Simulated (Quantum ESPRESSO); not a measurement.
**A self-consistent single point of YbIr2 (Fd-3m, 6 atoms in the cell) with Quantum ESPRESSO**

Level of theory: PBEsol, SSSP 1.1.2 efficiency (PBE) pseudopotentials (plane waves; Quantum ESPRESSO).

The input file:

```fortran
&control
    calculation = 'scf'
    outdir = './tmp'
    pseudo_dir = './'
    tprnfor = .true.
    tstress = .true.
/
&system
    ibrav = 0
    nat = 6
    ntyp = 2
    ecutwfc = 50
    ecutrho = 400
    occupations = 'smearing'
    smearing = 'gaussian'
    degauss = 0.0036749
    input_dft = 'pbesol'
/
&electrons
    conv_thr = 1.0d-9
/
ATOMIC_SPECIES
Yb   173.0540  Yb.GGA-PBE-paw-v1.0.UPF
Ir   192.2170  Ir_pbe_v1.2.uspp.F.UPF
ATOMIC_POSITIONS crystal
Yb    0.000000000    0.000000000    0.000000000
Yb    0.250000000    0.250000000    0.250000000
Ir    0.125000000    0.625000000    0.625000000
Ir    0.625000000    0.625000000    0.125000000
Ir    0.625000000    0.125000000    0.625000000
Ir    0.625000000    0.625000000    0.625000000
K_POINTS automatic
8 8 8  0 0 0
CELL_PARAMETERS angstrom
   0.000000000     3.768375000     3.768375000
   3.768375000     0.000000000     3.768375000
   3.768375000     3.768375000     0.000000000
```

Log, with long lists cut:

```
     Message from routine setup:
     using ibrav=0 with symmetry is DISCOURAGED, use correct ibrav instead
     G-vector sticks info
     --------------------
     sticks:   dense  smooth     PW     G-vecs:    dense   smooth      PW
     Sum        2791    1393    421                97541    34429    5521

     bravais-lattice index     =            0
     lattice parameter (alat)  =      10.0709  a.u.
     unit-cell volume          =     722.2523 (a.u.)^3
     number of atoms/cell      =            6
     number of atomic types    =            2
     number of electrons       =       108.00
     number of Kohn-Sham states=           65
     kinetic-energy cutoff     =      50.0000  Ry
     charge density cutoff     =     400.0000  Ry
     scf convergence threshold =      1.0E-09
     mixing beta               =       0.7000
     number of iterations used =            8  plain     mixing
     Exchange-correlation= PBESOL
                           (   1   4  10   8   0   0   0)

     crystal axes: (cart. coord. in units of alat)
               a(1) = (   0.000000   0.707107   0.707107 )
               a(2) = (   0.707107   0.000000   0.707107 )
               a(3) = (   0.707107   0.707107   0.000000 )

     reciprocal axes: (cart. coord. in units 2 pi/alat)
               b(1) = ( -0.707107  0.707107  0.707107 )
               b(2) = (  0.707107 -0.707107  0.707107 )
               b(3) = (  0.707107  0.707107 -0.707107 )

     ./Yb.GGA-PBE-paw-v1.0.UPF
     Pseudo is Projector augmented-wave + core cor, Zval = 24.0
     Shape of augmentation charge: BESSEL
     Using radial grid of 1117 points,  8 beta functions with:
     Q(r) pseudized with 0 coefficients

     ./Ir_pbe_v1.2.uspp.F.UPF
     Pseudo is Ultrasoft + core correction, Zval = 15.0
     Using radial grid of  983 points,  7 beta functions with:
     Q(r) pseudized with  8 coefficients,  rinner =    1.400   1.400   1.400
                                                       1.400   1.400

     atomic species   valence    mass     pseudopotential
     Yb               24.00   173.05400     Yb( 1.00)
     Ir               15.00   192.21700     Ir( 1.00)

     48 Sym. Ops., with inversion, found (24 have fractional translation)

   Cartesian axes

     site n.     atom                  positions (alat units)
         1        Yb     tau(   1) = (   0.0000000   0.0000000   0.0000000  )
         2        Yb     tau(   2) = (   0.3535534   0.3535534   0.3535534  )
         3        Ir     tau(   3) = (   0.8838835   0.5303301   0.5303301  )
         4        Ir     tau(   4) = (   0.5303301   0.5303301   0.8838835  )
         5        Ir     tau(   5) = (   0.5303301   0.8838835   0.5303301  )
         6        Ir     tau(   6) = (   0.8838835   0.8838835   0.8838835  )

     number of k points=    29  Gaussian smearing, width (Ry)=  0.0037
                       cart. coord. in units 2pi/alat
        k(    1) = (   0.0000000   0.0000000   0.0000000), wk =   0.0039062
        k(    2) = (   0.0883883   0.0883883  -0.0883883), wk =   0.0312500
        k(    3) = (   0.1767767   0.1767767  -0.1767767), wk =   0.0312500
   [... 26 lines left out ...]

     Dense  grid:    97541 G-vectors     FFT dimensions: (  72,  72,  72)

     Smooth grid:    34429 G-vectors     FFT dimensions: (  48,  48,  48)

     Initial potential from superposition of free atoms

     starting charge     105.9919, renormalised to     108.0000

     negative rho (up, down):  1.475E+00 0.000E+00

     Self-consistent Calculation

     iteration #  1     ecut=    50.00 Ry     beta= 0.70
     Davidson diagonalization with overlap
     ethr =  1.00E-02,  avg # of iterations =  2.0

     negative rho (up, down):  1.185E+00 0.000E+00

     total energy              =   -2728.57164184 Ry
     estimated scf accuracy    <       4.46468988 Ry

     iteration #  2     ecut=    50.00 Ry     beta= 0.70
     Davidson diagonalization with overlap
     ethr =  4.13E-03,  avg # of iterations =  5.3

     negative rho (up, down):  1.220E+00 0.000E+00

     total energy              =   -2716.50058030 Ry
     estimated scf accuracy    <     120.95594803 Ry

     iteration #  3     ecut=    50.00 Ry     beta= 0.70
     Davidson diagonalization with overlap
     ethr =  4.13E-03,  avg # of iterations =  2.9

     negative rho (up, down):  1.280E+00 0.000E+00

     total energy              =   -2729.91652240 Ry
     estimated scf accuracy    <       4.11653165 Ry

   [... 16 blocks of this kind left out ...]

     iteration # 20     ecut=    50.00 Ry     beta= 0.70
     Davidson diagonalization with overlap
     ethr =  1.95E-12,  avg # of iterations =  4.8

     negative rho (up, down):  1.269E+00 0.000E+00

     total energy              =   -2730.94256373 Ry
     estimated scf accuracy    <          3.1E-09 Ry

     iteration # 21     ecut=    50.00 Ry     beta= 0.70
     Davidson diagonalization with overlap
     ethr =  1.95E-12,  avg # of iterations =  2.5

     negative rho (up, down):  1.269E+00 0.000E+00

     End of self-consistent calculation

          k = 0.0000 0.0000 0.0000 (  4285 PWs)   bands (ev):

   -31.2507 -31.1924 -29.2411 -28.7262 -28.7262 -28.7262 -28.5136 -28.5136
   -28.2935 -28.2935 -28.2935 -28.2355 -28.2355 -28.2355  -3.5973  -3.5973
    -3.5973  -3.2870  -3.2870  -3.2870  11.2082  13.7559  14.4228  14.4228
   [... 6 lines left out ...]

          k = 0.0884 0.0884-0.0884 (  4333 PWs)   bands (ev):

   -31.2493 -31.1940 -29.2220 -28.7255 -28.7184 -28.7184 -28.5092 -28.5092
   -28.3152 -28.2976 -28.2976 -28.2445 -28.2445 -28.2356  -3.6010  -3.6010
    -3.5939  -3.2935  -3.2826  -3.2826  11.3790  13.8893  14.4806  14.5176
   [... 6 lines left out ...]

   [... 27 blocks of this kind left out ...]

     the Fermi energy is    20.1136 ev

!    total energy              =   -2730.94256373 Ry
     estimated scf accuracy    <          5.3E-10 Ry
     smearing contrib. (-TS)   =      -0.00139416 Ry
     internal energy E=F+TS    =   -2730.94116957 Ry

     The total energy is F=E-TS. E is the sum of the following terms:
     one-electron contribution =    -693.22436506 Ry
     hartree contribution      =     364.26232544 Ry
     xc contribution           =    -275.86979803 Ry
     ewald contribution        =   -1173.10941877 Ry
     one-center paw contrib.   =    -952.99991314 Ry

     convergence has been achieved in  21 iterations

     negative rho (up, down):  1.269E+00 0.000E+00

     Forces acting on atoms (cartesian axes, Ry/au):

     atom    1 type  1   force =    -0.00000000    0.00000000    0.00000000
   [... zero for the other atoms too ...]

     Total force =     0.000000     Total SCF correction =     0.000000

     negative rho (up, down):  1.269E+00 0.000E+00
          total   stress  (Ry/bohr**3)                   (kbar)     P=      -67.47
  -0.00045864  -0.00000000  -0.00000000          -67.47       -0.00       -0.00
  -0.00000000  -0.00045864  -0.00000000           -0.00      -67.47       -0.00
  -0.00000000  -0.00000000  -0.00045864           -0.00       -0.00      -67.47

   JOB DONE.
```

The run converged in 21 iterations.

The starting cell comes from a database of computed structures (which also holds hypothetical and non-ambient phases and stackings), without a prior relaxation at this level. Spin polarisation is off. With a pressure of about -7 GPa the cell is away from its equilibrium volume at this level.

Cost on one core of a shared machine: roughly 9 min.
